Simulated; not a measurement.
AlP in the zinc blende structure; conventional cell a = b = c = 5.362 Å, α = β = γ = 90.00°.

Dynamical quadrupoles are not included, which affects long acoustic waves in this non-centrosymmetric crystal. The cell is strained isotropically by -2 % in length.

**Question.** Estimate the lattice thermal conductivity at 300 K from the linearised phonon Boltzmann equation (three-phonon plus isotope scattering), the program, PBEsol functional, plane-wave PAW (third-order constants from a 54-atom supercell out to 4.9 Å, harmonic mesh 6×6×6, k mesh 6×6×6, scattering mesh 17×17×17).

**Answer.** κ = 86 W/(m K). Four-phonon, boundary and defect scattering are left out; adding them would lower the computed value.
